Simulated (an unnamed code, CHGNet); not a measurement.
**SiOs (Pm-3m, No. 221, 2 atoms in the cell; start mp-10015; a measured phase of this formula has another space group): equilibrium lattice constant a by level of theory**

No measured value is used here.

| level (code) | value (Å) |
|---|---|
| CHGNet-r²SCAN | 2.939 |
| LDA (unnamed code) | 2.919 |
| PBE (unnamed code) | 2.958 |
| PBEsol (unnamed code) | 2.934 |
| PBE-D3(BJ) (unnamed code) | 2.933 |
| PBE-D4 (unnamed code) | 2.935 |
| r²SCAN+rVV10 (unnamed code) | 2.930 |

Density-functional levels without +SOC have no spin–orbit coupling. CHGNet-r²SCAN, LDA, PBE, PBEsol, PBE-D3(BJ), PBE-D4, r²SCAN+rVV10: the relaxation could not lower the start's symmetry, so the cell can be a saddle point above a distorted one. The unnamed code's density-functional and Hartree–Fock values are scalar-relativistic unless marked +SOC, with PAW data made under PBE.

Machine-learned potentials (CHGNet-r²SCAN) are trained on DFT data: a solid inside that data is no test of them.

A start named mp-… is a Materials Project structure, which need not be a measured phase.

The unnamed code is a program for electronic structure.
